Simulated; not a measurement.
Start from MgS in the rock salt structure (space group Fm-3m, No. 225; a = 5.2296 Å). Axes: x, y, z lie along the cube axes.

The values are results of PBE (PAW, scalar-relativistic without spin-orbit coupling), earlier PAW set, not measurements.

Strains are applied to the cell and any free atomic positions relax; under biaxial strain the out-of-plane vector relaxes too.

One change was made to it. Results:

```csv
quantity,base,after
band gap,2.76 eV,2.54 eV
smallest direct gap,3.60 eV,3.27 eV
"valence-band top at Γ (three highest levels, from the VBM)","0.00, 0.00, 0.00 eV","0.00, -0.12, -0.15 eV"
```

Which of these changes matches the shifts?
A) uniaxial strain ε_yy = −1.25 %
B) biaxial strain +3.66 %, plane normal [001], relaxed out of plane
C) biaxial strain −4.72 %, plane normal [001], relaxed out of plane
D) strain tensor (xx, yy, zz, yz, xz, xy) = (−0.22, +2.03, +1.34, +0.73, +0.17, −0.10) %

D, strain tensor (xx, yy, zz, yz, xz, xy) = (−0.22, +2.03, +1.34, +0.73, +0.17, −0.10) %. For comparison, the band gap in the other runs: biaxial strain +3.66 %, plane normal [001], relaxed out of plane gives 2.43 eV; biaxial strain −4.72 %, plane normal [001], relaxed out of plane gives 2.63 eV; uniaxial strain ε_yy = −1.25 % gives 2.72 eV.

No phonon test of stability was made.
